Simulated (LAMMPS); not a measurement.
LAMMPS 22 Jul 2025, classical MD, Stillinger-Weber (GaN.sw): GaN, 2744 atoms.

```json
{
  "task": "MD, nve",
  "potential": "Stillinger-Weber, GaN.sw",
  "copies_of_the_repeat_unit": "7×7×7",
  "shape (slab and sphere leave vacuum in the box)": "bulk",
  "steps": "2000",
  "timestep": "1 fs",
  "thermo": "50",
  "newton": "on (default)",
  "atom_modify sort (bins of 2 Å where set)": "1000 (default)",
  "comm_style": "brick (default)",
  "box": "22.3 × 38.7 × 36.3 Å",
  "start": "generated wurtzite lattice, warmed in an untimed run"
}
```

All runs start from one configuration, warmed at this fixed volume for 1000 steps under a thermostat at 100 K. The run at a skin of 2 Å has a mean temperature of 99.1 K and a mean pressure of 1.4 GPa.

Each setting ran once; only counts and results are compared.

With neigh_modify every 1 delay 0 check yes, skins of 0.1, 0.3, 0.5, 1, 1.5, 2, 3 Å were run. Further schedules:
- skin 1 Å, every 100 delay 0 check no
- skin 2 Å, every 10 delay 0 check yes
- skin 0.3 Å, every 10 delay 0 check yes
- skin 0.3 Å, every 1 delay 10 check yes
- skin 1 Å, every 1 delay 10 check yes
- skin 0.3 Å, every 100 delay 0 check no
- skin 0.3 Å, every 20 delay 0 check no

A schedule rebuilds too seldom if it shows a dangerous build, rebuilds less often than the check at every step does at that skin, or fails.

Q: How often does the distance check rebuild the lists at each skin, and which schedules rebuild too seldom?

A: With the check at every step the rebuilds are 365 at 0.1 Å, 63 at 0.3 Å, 0 at 0.5 Å, 0 at 1 Å, 0 at 1.5 Å, 0 at 2 Å, 0 at 3 Å. Too seldom: skin 0.3 Å, every 10 delay 0 check yes; skin 0.3 Å, every 100 delay 0 check no.

```tsv
setting	rebuilds	dangerous builds	list entries an atom	change of the total energy (meV/atom)
skin 0.1 Å, every 1 delay 0 check yes	365	—	17.0	under 0.001
skin 0.3 Å, every 1 delay 0 check yes	63	—	17.2	under 0.001
skin 0.5 Å, every 1 delay 0 check yes	0	—	26.0	under 0.001
skin 1 Å, every 1 delay 0 check yes	0	—	26.0	under 0.001
skin 1.5 Å, every 1 delay 0 check yes	0	—	38.7	under 0.001
skin 2 Å, every 1 delay 0 check yes	0	—	49.0	under 0.001
skin 3 Å, every 1 delay 0 check yes	0	—	93.6	under 0.001
skin 1 Å, every 100 delay 0 check no	20	not counted	26.0	under 0.001
skin 2 Å, every 10 delay 0 check yes	0	0	49.0	under 0.001
skin 0.3 Å, every 10 delay 0 check yes	49	0	17.1	under 0.001
skin 0.3 Å, every 1 delay 10 check yes	63	0	17.2	under 0.001
skin 1 Å, every 1 delay 10 check yes	0	0	26.0	under 0.001
skin 0.3 Å, every 100 delay 0 check no	20	not counted	17.1	under 0.001
skin 0.3 Å, every 20 delay 0 check no	100	not counted	17.1	under 0.001
```

Where the energy changes as in the checked runs, the late rebuilds cost nothing that shows in this run. List entries are as LAMMPS prints them (Ave neighs/atom).
